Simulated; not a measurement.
Consider PtS$_{2}$ in the CdI2 type structure (space group P-3m1, No. 164; a = 3.5837 Å, c = 4.6560 Å; layered, stacked along the Cartesian z axis).

Structures relaxed with PBE-D3(BJ) (plane waves to 420 eV, PAW, without spin-orbit coupling), earlier PAW set.

Base:

Simulated powder pattern, Cu Kα, λ = 1.54184 Å (kinematic, ideal powder, no thermal factors, no anomalous dispersion; the 14 strongest lines at most, above 2 %, up to 2θ = 90°):

```json
[
 {"2θ (°)": "19.06", "I/Imax (%)": "62", "hkl": "(001)"},
 {"2θ (°)": "28.77", "I/Imax (%)": "50", "hkl": "(100)"},
 {"2θ (°)": "34.74", "I/Imax (%)": "100", "hkl": "(101)"},
 {"2θ (°)": "48.91", "I/Imax (%)": "47", "hkl": "(012)"},
 {"2θ (°)": "50.97", "I/Imax (%)": "27", "hkl": "(110)"},
 {"2θ (°)": "54.90", "I/Imax (%)": "24", "hkl": "(111)"},
 {"2θ (°)": "59.57", "I/Imax (%)": "11", "hkl": "(003)"},
 {"2θ (°)": "63.16", "I/Imax (%)": "18", "hkl": "(021)"},
 {"2θ (°)": "65.77", "I/Imax (%)": "7.2", "hkl": "(112)"},
 {"2θ (°)": "67.47", "I/Imax (%)": "14", "hkl": "(013)"},
 {"2θ (°)": "73.32", "I/Imax (%)": "14", "hkl": "(202)"},
 {"2θ (°)": "82.17", "I/Imax (%)": "15", "hkl": "(113)"},
 {"2θ (°)": "85.33", "I/Imax (%)": "16", "hkl": "(211)"},
 {"2θ (°)": "89.26", "I/Imax (%)": "7.1", "hkl": "(203)"}
]
```

Modification: every lattice vector is shortened by 1.01 %, atoms relaxed at fixed cell.

Question: Where do the lines fall after the change?

Answer: 
Simulated powder pattern, Cu Kα, λ = 1.54184 Å (kinematic, ideal powder, no thermal factors, no anomalous dispersion; the 14 strongest lines at most, above 2 %, up to 2θ = 90°):

```csv
2θ (°),d (Å),I/Imax (%),hkl
19.26,4.609,60,(001)
29.07,3.072,49,(100)
35.10,2.556,100,(101)
39.09,2.305,5.1,(002)
49.44,1.844,46,(012)
51.52,1.774,26,(110)
55.51,1.655,23,(111)
60.24,1.536,11,(003)
63.88,1.457,18,(021)
66.52,1.406,7.1,(112)
68.26,1.374,13,(013)
74.19,1.278,14,(202)
83.19,1.161,15,(113)
86.42,1.126,16,(211)
```

The indices refer to the base's conventional cell; one index is shown for lines that coincide.

The cells carry an imposed strain or load. Stability against distortions was not tested. All final runs are without spin polarisation.

The program is a quantum-chemistry and plane-wave code.
